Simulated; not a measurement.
**A computed series for BN: response to strain**

Base system: BN in the h-BN type structure (space group P6_3/mmc, No. 194; a = 2.501 Å, c = 6.526 Å; layered, stacked along the Cartesian z axis). Axes: x lies along a and z along c of the hexagonal cell.

Strains are applied to the cell and any free atomic positions relax; under stress the whole cell relaxes.

Levels (PAW): r2SCAN+rVV10 (500 eV, spin-orbit coupling left out); HSE06 (420 eV, without spin-orbit coupling).

Band gaps by level, all at the geometries relaxed with r2SCAN+rVV10:

```json
[
 {"case": "base", "r2SCAN+rVV10": "4.74 eV", "HSE06": "5.52 eV"},
 {"case": "uniaxial strain ε_xx = −0.88 %", "r2SCAN+rVV10": "4.72 eV", "HSE06": "…"},
 {"case": "uniaxial strain ε_yy = −0.84 %", "r2SCAN+rVV10": "4.73 eV", "HSE06": "5.52 eV"},
 {"case": "uniaxial stress, 8 GPa compression along x", "r2SCAN+rVV10": "4.71 eV", "HSE06": "…"},
 {"case": "strain tensor (xx, yy, zz, yz, xz, xy) = (+0.44, +0.73, −2.27, −0.31, +0.60, −0.15) %", "r2SCAN+rVV10": "4.66 eV", "HSE06": "…"},
 {"case": "tensor shear ε_yz = +1.84 %", "r2SCAN+rVV10": "4.72 eV", "HSE06": "…"}
]
```

Problem. Complete the table.

Solution. 
- uniaxial strain ε_xx = −0.88 %, HSE06: 5.50 eV
- uniaxial stress, 8 GPa compression along x, HSE06: 5.49 eV
- strain tensor (xx, yy, zz, yz, xz, xy) = (+0.44, +0.73, −2.27, −0.31, +0.60, −0.15) %, HSE06: 5.44 eV
- tensor shear ε_yz = +1.84 %, HSE06: 5.51 eV

Single points use the geometry relaxed with r2SCAN+rVV10. HSE06 gaps are upper bounds (no full band path). Stability under load was not tested beyond the relaxation.
